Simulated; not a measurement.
Consider the energy of one form of WO3 over another. The value is E(A) − E(B), in meV per atom.

A: WO3 (Pbca), 32 atoms in the cell; this is a cell whose start was taken from, or built on, an entry of a structure database, and that this text hasn't matched to a measured one; spin state with PBE: run without spin, k-point mesh 5×5×5 on the run's own vectors.
```
CELL_PARAMETERS angstrom
      0.00000    -7.51775     0.00000
     -7.72998     0.00000    -0.01192
      0.01284     0.00000    -7.87915
ATOMIC_POSITIONS crystal
  W  0.75329 0.52811 0.77978
  W  0.24671 0.47189 0.22022
  W  0.25329 0.47189 0.72022
  W  0.74671 0.52811 0.27978
  W  0.75335 0.02809 0.72021
  W  0.24665 0.97191 0.27979
  W  0.25335 0.97191 0.77979
  W  0.74665 0.02809 0.22021
  O  0.76009 0.01188 0.99648
  O  0.23991 0.98812 0.00352
  O  0.26009 0.98812 0.50352
  O  0.73991 0.01188 0.49648
  O  0.75998 0.51190 0.50352
  O  0.24002 0.48810 0.49648
  O  0.25998 0.48810 0.99648
  O  0.74002 0.51190 0.00352
  O  0.00045 0.00011 0.73989
  O  0.99955 0.99989 0.26011
  O  0.50045 0.99989 0.76011
  O  0.49955 0.00011 0.23989
  O  0.50047 0.49918 0.73999
  O  0.49953 0.50082 0.26001
  O  0.00047 0.50082 0.76001
  O  0.99953 0.49918 0.23999
  O  0.24987 0.74160 0.75351
  O  0.75013 0.25840 0.24649
  O  0.74987 0.25840 0.74649
  O  0.25013 0.74160 0.25351
  O  0.24912 0.24159 0.74647
  O  0.75088 0.75841 0.25353
  O  0.74912 0.75841 0.75353
  O  0.25088 0.24159 0.24647
```

B: WO3 (P2₁/c), 16 atoms in the cell; this is a cell whose start was taken from, or built on, an entry of a structure database, and that this text hasn't matched to a measured one; spin state with PBE: run without spin, k-point mesh 8×6×6 on the run's own vectors.
```
CELL_PARAMETERS angstrom
      0.00000    -5.36310     0.00000
     -5.38231     0.00000    -0.06536
      0.10983     0.00000    -7.87906
ATOMIC_POSITIONS crystal
  W  0.72925 0.25065 0.28212
  W  0.27075 0.74935 0.71788
  W  0.22925 0.74935 0.21788
  W  0.77075 0.25065 0.78212
  O  0.99221 0.50811 0.76629
  O  0.00779 0.49189 0.23371
  O  0.49221 0.49189 0.73371
  O  0.50779 0.50811 0.26629
  O  0.27965 0.74974 0.99630
  O  0.72035 0.25026 0.00370
  O  0.77965 0.25026 0.50370
  O  0.22035 0.74974 0.49630
  O  0.99822 0.99804 0.23380
  O  0.00178 0.00196 0.76620
  O  0.49822 0.00196 0.26620
  O  0.50178 0.99804 0.73380
```

Plane-wave PAW calculations with the program, its PAW set soft_1, cutoff 420 eV. The structures are at rest with PBE; other levels are single points on them. HSE06 runs on coarser k-point meshes, mended by the PBE difference between the two meshes. Neutral cells; Fermi-Dirac smearing of at most 0.05 eV in the solids, energies taken to zero width. The lattices are those relaxed with PBE, so at other levels the solids can be strained, which adds to the spread. Larger cells are relaxed from a start prepared with the learned potential CHGNet, on a coarser mesh till forces fall under 0.03 eV/Å, which some starts already meet. A dispersion term (D3(BJ), or D4 for r2SCAN) was computed beside these levels and is taken off wherever the name lacks it. Space groups of crystals are read within 0.01 Å. Nuclei at rest; no vibrational terms. No structure search was made; lower ones may exist. The runs are scalar-relativistic, without spin-orbit coupling. The d electrons get no Hubbard U.

Levels: PBE, LDA, PBEsol, RPBE, HSE06.

**Question.** Do the levels agree on which is lower?

**Answer.** too close to call: PBE (-2), LDA (0), PBEsol (-1), RPBE (-3), HSE06 (-3) (values in meV/atom; within 4 meV/atom of zero counts as too close to call). The levels shown span only 3 meV/atom, too little to tell them apart.
